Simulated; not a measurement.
Given:

```yaml
crystal:
  lattice:
    - [4.51756, 0.00000, 0.00000]
    - [0.00000, 4.51756, 0.00000]
    - [0.00000, 0.00000, 4.51756]
  atoms:
    - { symbol: Si, position: [0.15784, 0.34216, 0.65784] }
    - { symbol: Si, position: [0.34216, 0.65784, 0.15784] }
    - { symbol: Si, position: [0.65784, 0.15784, 0.34216] }
    - { symbol: Si, position: [0.84216, 0.84216, 0.84216] }
    - { symbol: Os, position: [0.85995, 0.64005, 0.35995] }
    - { symbol: Os, position: [0.64005, 0.35995, 0.85995] }
    - { symbol: Os, position: [0.35995, 0.85995, 0.64005] }
    - { symbol: Os, position: [0.14005, 0.14005, 0.14005] }
```

No spin polarisation.

The values are results of PBEsol (PAW; 420 eV plane waves; without spin-orbit coupling), not measurements. Γ-centred 7×7×7 mesh, Fermi–Dirac width 0.05 eV.

Predict the space group and pressure.

Space group: P2_13 (No. 198)
Pressure: 50.47 GPa

The cells carry an imposed strain or load. Whether these cells are dynamically stable was not tested. The cell was made from OsSi (space group P2_13, No. 198) by this change: isotropic strain −4.75 %.
